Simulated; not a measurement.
This concerns the formation energy of the neutral Ti_i in Si (diamond, Fd-3m). Reaction: Ti (hcp) + 64 Si (diamond) → cell A.

Cell A: a supercell of 64 sites of Si (diamond, Fd-3m) with Ti off the lattice sites (10 Si at 2.48–2.77 Å); spin state with PBE: net moment 2.4 μB a cell, k-point mesh 2×2×2.
```xyz
65
Lattice="10.9394 0.0000 0.0000 0.0000 10.9394 0.0000 0.0000 0.0000 10.9394" Properties=species:S:1:pos:R:3 pbc="T T T"
Si    -0.0004     0.0004     0.0004
Si     9.6145     6.8797     1.3249
Si     0.0098     8.2143     2.7484
Si     9.5741     9.5720     9.5720
Si     2.7251    -0.0098     2.7484
Si     1.3674     6.8392     9.5720
Si     2.7352     8.2042     0.0004
Si     1.3674     9.5720     1.3653
Si     0.0098    -0.0098     5.4562
Si     9.5747     6.8398     6.8398
Si    -0.0004     8.2042     8.2042
Si     9.5664     9.5720     4.1023
Si     2.7352     0.0004     8.2042
Si     1.3674     6.8315     4.1023
Si     2.7251     8.2143     5.4562
Si     1.3674     9.5720     6.8392
Si     0.0098     5.4562    -0.0098
Si     9.5747     1.3647     1.3647
Si    -0.0012     2.7281     2.7281
Si     9.5664     4.1023     9.5720
Si     2.7361     5.4764     2.7281
Si     1.3674     1.3653     9.5720
Si     2.7251     2.7484    -0.0098
Si     1.3674     4.1023     1.3731
Si    -0.0012     5.4764     5.4764
Si     9.6145     1.3249     6.8797
Si     0.0098     2.7484     8.2143
Si     9.6057     4.1023     4.1023
Si     2.7251     5.4562     8.2143
Si     1.3674     1.3731     4.1023
Si     2.7361     2.7281     5.4764
Si     1.3674     4.1023     6.8315
Si     5.4832    -0.0098    -0.0098
Si     4.0996     6.8398     1.3647
Si     5.4630     8.2033     2.7281
Si     4.1002     9.5720     9.5720
Si     8.2113     0.0012     2.7281
Si     6.8371     6.8315     9.5720
Si     8.1910     8.2143    -0.0098
Si     6.8371     9.5720     1.3731
Si     5.4630     0.0012     5.4764
Si     4.0598     6.8797     6.8797
Si     5.4832     8.2143     8.2143
Si     4.1079     9.5720     4.1023
Si     8.1910    -0.0098     8.2143
Si     6.8371     6.8709     4.1023
Si     8.2113     8.2033     5.4764
Si     6.8371     9.5720     6.8315
Si     5.4630     5.4764     0.0012
Si     4.0598     1.3249     1.3249
Si     5.4071     2.6723     2.6723
Si     4.1079     4.1023     9.5720
Si     8.2671     5.5323     2.6723
Si     6.8371     1.3731     9.5720
Si     8.2113     2.7281     0.0012
Si     6.8371     4.1023     1.3337
Si     5.4071     5.5323     5.5323
Si     4.0996     1.3647     6.8398
Si     5.4630     2.7281     8.2033
Si     4.0686     4.1023     4.1023
Si     8.2113     5.4764     8.2033
Si     6.8371     1.3337     4.1023
Si     8.2671     2.6723     5.5323
Si     6.8371     4.1023     6.8709
Ti     6.8371     4.1023     4.1023
```

Reference: Ti (hcp, P6₃/mmc), 2 atoms in the cell; spin state with PBE: run without spin, k-point mesh 24×24×14 on the run's own vectors. Conventional cell: a = 2.9396 Å, b = 2.9396 Å, c = 4.6537 Å, α = 90.00°, β = 90.00°, γ = 120.00°.

Reference: Si (diamond, Fd-3m), 64 atoms in the cell, the relaxed perfect crystal repeated, atoms not moved again, k-point mesh 2×2×2 on the run's own vectors.

All numbers come from an electronic-structure code, plane waves with PAW, its PAW set soft_1, cutoff 420 eV. The structures are at rest with PBE, within the held lattices; other levels are single points on them. HSE06 runs on coarser k-point meshes, mended by the PBE difference between the two meshes. Some cells are metallic or hold partly filled levels, where a hybrid on a coarse mesh is less sure. Neutral cells; Fermi-Dirac smearing of at most 0.10 eV in the solids, energies taken to zero width. The lattices are those relaxed with PBE, so at other levels the solids can be strained, which adds to the spread. Larger cells are relaxed from a start prepared with the learned potential CHGNet till forces fall under 0.03 eV/Å, which some starts already meet. A dispersion term (D3(BJ), or D4 for r2SCAN) was computed beside these levels and is taken off wherever the name lacks it. Space groups of crystals are read within 0.01 Å. No zero-point or thermal terms. No structure search was made; lower ones may exist. No search over spin orders was made beyond those shown. No correction for cell size. Mesh and cell size may move defect energies by 0.1 eV or more.

Problem. What is the computed value (PBE)?

Solution. 1.23 eV, for Ti (hcp) + 64 Si (diamond) → cell A.

Problem. What do the other levels give, and how wide is the spread?

Solution. 
```json
[
 {"Method": "HSE06", "value (eV)": "1.24", "less PBE": "0.01"}
]
```

The levels shown span only 0.01 eV, too little to tell them apart.
